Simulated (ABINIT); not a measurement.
Input and output of a self-consistent single point for FeCo (Pm-3m, 2 atoms in the cell) (ABINIT)

Method of the run: PBE, norm-conserving pseudopotentials (PseudoDojo nc-sr-05 PBE standard) (plane waves; ABINIT 10.0.3).

Input:

```
# FeCo, PseudoDojo nc-sr-05 PBE standard
pp_dirpath "./"
pseudos "Fe.upf, Co.upf"
acell 3*1.0 Angstrom
rprim
         2.7822490000    0.0000000000    0.0000000000
         0.0000000000    2.7822490000    0.0000000000
         0.0000000000    0.0000000000    2.7822490000
natom 2
ntypat 2
znucl 26 27
typat 1 2
xcart
         0.0000000000    0.0000000000    0.0000000000
         1.3911245000    1.3911245000    1.3911245000
      Angstrom
ecut 48
ixc 11
nsppol 2
spinat
      0 0 4
      0 0 3
occopt 3
tsmear 0.00183747
nband 27
kptopt 1
ngkpt 8 8 8
nshiftk 1
shiftk 0 0 0
nstep 100
toldfe 1.0e-09
prtwf 0
prtden 0
enunit 2
```

Output, abridged:

```
 Symmetries : space group Pm -3 m (#221); Bravais cP (primitive cubic)

 -outvars: echo values of preprocessed input variables --------
            acell      1.8897261329E+00  1.8897261329E+00  1.8897261329E+00 Bohr
             ecut      4.80000000E+01 Hartree
           enunit           2
              ixc          11
         kptrlatt        8    0    0      0    8    0      0    0    8
          kptrlen      4.20615091E+01
            natom           2
            nband          27
            ngfft          36      36      36
             nkpt          35
           nspden           2
           nsppol           2
            nstep         100
             nsym          48
           ntypat           2
           occopt           3
            rprim      2.7822490000E+00  0.0000000000E+00  0.0000000000E+00
                       0.0000000000E+00  2.7822490000E+00  0.0000000000E+00
                       0.0000000000E+00  0.0000000000E+00  2.7822490000E+00
          spgroup         221
           spinat      0.0000000000E+00  0.0000000000E+00  4.0000000000E+00
                       0.0000000000E+00  0.0000000000E+00  3.0000000000E+00
           toldfe      1.00000000E-09 Hartree
           tsmear      1.83747000E-03 Hartree
            typat      1  2
             xred      0.0000000000E+00  0.0000000000E+00  0.0000000000E+00
                       5.0000000000E-01  5.0000000000E-01  5.0000000000E-01
            znucl       26.00000   27.00000

== DATASET  1 ==================================================================

 Exchange-correlation functional for the present dataset will be:
  GGA: Perdew-Burke-Ernzerhof functional - ixc=11
 Citation for XC functional:
  J.P.Perdew, K.Burke, M.Ernzerhof, PRL 77, 3865 (1996)

 Real(R)+Recip(G) space primitive vectors, cartesian coordinates (Bohr,Bohr^-1):
 R(1)=  5.2576886  0.0000000  0.0000000  G(1)=  0.1901976  0.0000000  0.0000000
 R(2)=  0.0000000  5.2576886  0.0000000  G(2)=  0.0000000  0.1901976  0.0000000
 R(3)=  0.0000000  0.0000000  5.2576886  G(3)=  0.0000000  0.0000000  0.1901976
 Unit cell volume ucvol=  1.4533981E+02 bohr^3
 Angles (23,13,12)=  9.00000000E+01  9.00000000E+01  9.00000000E+01 degrees

 getcut: wavevector=  0.0000  0.0000  0.0000  ngfft=  36  36  36
         ecut(hartree)=     48.000   => boxcut(ratio)=   2.19544

12 -101130 2 -1 1426                          pspcod,pspxc,lmax,lloc,mmax
     nproj     2     2     2

12 -101130 2 -1 1388                          pspcod,pspxc,lmax,lloc,mmax
     nproj     2     2     2

   1.11370986E+03                                ecore*ucvol(ha*bohr**3)

_setup2: Arith. and geom. avg. npw (full set) are    2310.545    2310.531

--- !BeginCycle
solver: {iscf: 7, nstep: 100, nline: 4, wfoptalg: 0, }
tolerances: {toldfe: 1.00E-09, }
...

     iter   Etot(hartree)     deltaE(h) residm    vres2    magn
 ETOT  1  -278.19232145035    -2.78E+02 5.11E-01 3.11E+02 4.821
 ETOT  2  -276.42434085927     1.77E+00 2.10E-02 1.96E+04 4.270
 ETOT  3  -278.34633945263    -1.92E+00 1.05E-02 3.14E+02 4.572
 ETOT  4  -278.37809506644    -3.18E-02 2.99E-03 1.88E+01 4.559
 ETOT  5  -278.38097606008    -2.88E-03 2.66E-03 1.71E-01 4.547
 ETOT  6  -278.38101453543    -3.85E-05 1.90E-03 6.41E-02 4.558
   [... 2 lines left out ...]
 ETOT  9  -278.38102615051    -9.65E-07 6.83E-04 5.32E-04 4.569
 ETOT 10  -278.38102618421    -3.37E-08 1.11E-03 1.62E-04 4.569
 ETOT 11  -278.38102619932    -1.51E-08 8.69E-04 1.51E-06 4.569
 ETOT 12  -278.38102619946    -1.40E-10 1.21E-03 3.38E-08 4.569
 ETOT 13  -278.38102619946    -2.44E-12 7.41E-04 1.39E-09 4.569

 At SCF step   13, etot is converged :
  for the second time, diff in etot=  2.444E-12 < toldfe=  1.000E-09

 Cartesian components of stress tensor (hartree/bohr^3)
  sigma(1 1)= -5.61642061E-04  sigma(3 2)=  0.00000000E+00
  sigma(2 2)= -5.61642061E-04  sigma(3 1)=  0.00000000E+00
  sigma(3 3)= -5.61642061E-04  sigma(2 1)=  0.00000000E+00

 Integrated electronic and magnetization densities in atomic spheres:
 Radius=ratsph(iatom), smearing ratsm=  0.0000. Diff(up-dn)=approximate z local magnetic moment.
 Atom    Radius    up_density   dn_density  Total(up+dn)  Diff(up-dn)
    1   2.00000     8.465066     5.641771     14.106837     2.823294
    2   2.00000     8.560712     6.735260     15.295972     1.825452
  Sum:             17.025778    12.377031     29.402809     4.648747
 Total magnetization (from the atomic spheres):             4.648747
 Total magnetization (exact up - dn):                       4.569422

 ----iterations are completed or convergence reached----

 reduced coordinates (array xred) for    2 atoms
       0.000000000000      0.000000000000      0.000000000000
       0.500000000000      0.500000000000      0.500000000000
 cartesian forces (eV/Angstrom) at end:
    1     -0.00000000000000    -0.00000000000000    -0.00000000000000
    2     -0.00000000000000    -0.00000000000000    -0.00000000000000
 frms,max,avg= 0.0000000E+00 0.0000000E+00   0.000E+00  0.000E+00  0.000E+00 e/A
 length scales=  1.889726132886  1.889726132886  1.889726132886 bohr
              =  1.000000000000  1.000000000000  1.000000000000 angstroms
 Fermi (or HOMO) energy (hartree) =   0.50740   Average Vxc (hartree)=  -0.52177
 Magnetization (Bohr magneton)=  4.56942186E+00
 Total spin up =  1.87847109E+01   Total spin down =  1.42152891E+01
 Eigenvalues (hartree) for nkpt=  35  k points, SPIN UP:
 kpt#   1, nband= 27, wtk=  0.00195, kpt=  0.0000  0.0000  0.0000 (reduced coord)
  -3.03574   -2.76253   -1.68755   -1.68755   -1.68755   -1.51676   -1.51676   -1.51676
   0.15828    0.29070    0.29070    0.38506    0.38506    0.38506    0.42979    0.42979
   0.47496    0.47496    0.47496    0.85478    0.85478    0.85478    1.06745    1.06745
   1.26821    1.41464    1.41464
      occupation numbers for kpt#   1
   1.00000    1.00000    1.00000    1.00000    1.00000    1.00000    1.00000    1.00000
   1.00000    1.00000    1.00000    1.00000    1.00000    1.00000    1.00000    1.00000
   1.00000    1.00000    1.00000    0.00000    0.00000    0.00000    0.00000    0.00000
   0.00000    0.00000    0.00000
 prteigrs : prtvol=0 or 1, do not print more k-points.

 Eigenvalues (hartree) for nkpt=  35  k points, SPIN DOWN:
 kpt#   1, nband= 27, wtk=  0.00195, kpt=  0.0000  0.0000  0.0000 (reduced coord)
  -2.96548   -2.64821   -1.61323   -1.61323   -1.61323   -1.39719   -1.39719   -1.39719
   0.16249    0.36416    0.36416    0.46135    0.46135    0.46135    0.54055    0.54055
   0.57096    0.57096    0.57096    0.86321    0.86321    0.86321    1.10979    1.10979
   1.30279    1.40785    1.40785
      occupation numbers for kpt#   1
   1.00000    1.00000    1.00000    1.00000    1.00000    1.00000    1.00000    1.00000
   1.00000    1.00000    1.00000    1.00000    1.00000    1.00000    0.00000    0.00000
   0.00000    0.00000    0.00000    0.00000    0.00000    0.00000    0.00000    0.00000
   0.00000    0.00000    0.00000
 prteigrs : prtvol=0 or 1, do not print more k-points.

 Fermi (or HOMO) energy (eV) =  13.80719   Average Vxc (eV)= -14.19806
 Eigenvalues (   eV  ) for nkpt=  35  k points, SPIN UP:
 kpt#   1, nband= 27, wtk=  0.00195, kpt=  0.0000  0.0000  0.0000 (reduced coord)
 -82.60657  -75.17221  -45.92050  -45.92050  -45.92050  -41.27305  -41.27305  -41.27305
   4.30715    7.91040    7.91040   10.47795   10.47795   10.47795   11.69524   11.69524
  12.92421   12.92421   12.92421   23.25982   23.25982   23.25982   29.04689   29.04689
  34.50981   38.49434   38.49434
 prteigrs : prtvol=0 or 1, do not print more k-points.

 Eigenvalues (   eV  ) for nkpt=  35  k points, SPIN DOWN:
 kpt#   1, nband= 27, wtk=  0.00195, kpt=  0.0000  0.0000  0.0000 (reduced coord)
 -80.69487  -72.06157  -43.89828  -43.89828  -43.89828  -38.01934  -38.01934  -38.01934
   4.42148    9.90916    9.90916   12.55395   12.55395   12.55395   14.70903   14.70903
  15.53649   15.53649   15.53649   23.48916   23.48916   23.48916   30.19889   30.19889
  35.45082   38.30957   38.30957
 prteigrs : prtvol=0 or 1, do not print more k-points.

--- !EnergyTerms
comment             : Components of total free energy in Hartree
kinetic             :  1.25302391601313E+02
hartree             :  6.72156820604257E+01
xc                  : -4.58866456393001E+01
Ewald energy        : -1.88541051823707E+02
psp_core            :  7.66279970436435E+00
local_psp           : -2.18469717263531E+02
non_local_psp       : -2.56641121105600E+01
internal            : -2.78380653470995E+02
'-kT*entropy'       : -3.72728467910304E-04
total_energy        : -2.78381026199463E+02
total_energy_eV     : -7.57513296325431E+03
band_energy         : -2.33588308612195E+01
...

-Cartesian components of stress tensor (GPa)         [Pressure=  1.6524E+01 GPa]
- sigma(1 1)= -1.65240771E+01  sigma(3 2)=  0.00000000E+00
- sigma(2 2)= -1.65240771E+01  sigma(3 1)=  0.00000000E+00
- sigma(3 3)= -1.65240771E+01  sigma(2 1)=  0.00000000E+00

 Calculation completed.
```

The run converged in 13 iterations.

The starting cell comes from a database of computed structures (which also holds hypothetical and non-ambient phases and stackings), without a prior relaxation at this level. Its lattice was rescaled by a random factor within 2.5 % of one. The magnetic order is the one reached from the typed start; others were not searched systematically. With a pressure of about 17 GPa the cell is away from its equilibrium volume at this level.

Cost on one core of a shared machine: roughly 3 min.
